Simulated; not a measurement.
Start from KFe2As2 (space group I4/mmm, No. 139; ferromagnetic; a cell from a computed database, its experimental status unchecked).

```yaml
crystal:
  lattice:
    - [-1.84094, 1.84094, 6.93152]
    - [1.84094, -1.84094, 6.93152]
    - [1.84094, 1.84094, -6.93152]
  atoms:
    - { symbol: K, position: [0.00000, 0.00000, 0.00000] }
    - { symbol: Fe, position: [0.75000, 0.25000, 0.50000] }
    - { symbol: Fe, position: [0.25000, 0.75000, 0.50000] }
    - { symbol: As, position: [0.64982, 0.64982, 0.00000] }
    - { symbol: As, position: [0.35018, 0.35018, 0.00000] }
```

Calculations: PBEsol (plane waves to 420 eV, PAW, no spin-orbit coupling).

One change was made to it. Results:

```tsv
quantity	base	after
c/a ratio	3.765	3.135
volume per atom	18.79 Å³	25.30 Å³
```

Question: Name the change that was made.
(A) Fe → Ga
(B) As → Ga
(C) As → Ge

Answer: A, Fe → Ga. For comparison, the volume per atom in the other runs: As → Ga gives 19.50 Å³; As → Ge gives 19.16 Å³.

Other magnetic orders, which the real material may have, were not ruled out. Whether these cells are dynamically stable was not tested. As relaxed here, KGa2As2, KGa2Fe2 and KFe2Ge2 are hypothetical phases, not in the database extracts checked. Spin-polarised in the final run: base, KGa2Fe2 and KFe2Ge2; the other runs are not. An odd electron count without spin: KGa2As2. KGa2As2 and KGa2Fe2 changed shape or symmetry markedly on relaxing and may have left the parent's structure type.

The program is a quantum-chemistry and plane-wave code.
